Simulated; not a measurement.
Consider an 8-atom supercell of NiSi (space group Pnma, No. 62; non-magnetic) at its relaxed geometry.

```yaml
crystal:
  lattice:
    - [5.10471, 0.00000, 0.00000]
    - [0.00000, 3.36011, 0.00000]
    - [0.00000, 0.00000, 5.50384]
  atoms:
    - { symbol: Ni, position: [0.50941, 0.25000, 0.68692] }
    - { symbol: Ni, position: [0.00941, 0.25000, 0.81308] }
    - { symbol: Ni, position: [0.49059, 0.75000, 0.31308] }
    - { symbol: Ni, position: [0.99059, 0.75000, 0.18692] }
    - { symbol: Si, position: [0.67878, 0.25000, 0.08722] }
    - { symbol: Si, position: [0.17878, 0.25000, 0.41278] }
    - { symbol: Si, position: [0.32122, 0.75000, 0.91278] }
    - { symbol: Si, position: [0.82122, 0.75000, 0.58722] }
```

Calculations: PBEsol (PAW; 420 eV plane waves; no SOC), earlier PAW set.

For the base:

The distance from the defect site to its single closest Ni atom is 2.26 Å (further Ni neighbours start at 2.30 Å) and the pressure is 0.0 GPa.

Modification: a neutral Cu on a Si site, atoms relaxed at fixed cell, starting from a slightly rattled geometry.

Tabulated Pauling electronegativity and covalent radius: Si 1.90, 1.11 Å; Cu 1.90, 1.32 Å.

### Question
What does the calculation give for the distance from the defect atom to that same Ni atom, pressure and largest displacement of a host atom from its site in the perfect cell after the change?

### Answer
The distance from the defect atom to that Ni atom increases by 0.17 Å, from 2.26 Å to 2.43 Å; the pressure goes from zero to -0.6 GPa; the largest displacement of a host atom from its site in the perfect cell amounts to 0.22 Å.

The magnetic state is the one reached from the starting moments; the real material's order can differ, and small cells can't hold many antiferromagnetic ones. The cell is small, so the values are those of an ordered compound at a high defect concentration; dilute-limit values will differ. Seeded moments were not kept for Cu on a Si site and the base. Spin-polarised in the final run: Cu on a Si site; the other runs are not. The defect cell is spin-polarised and ends with 0.0 μB.
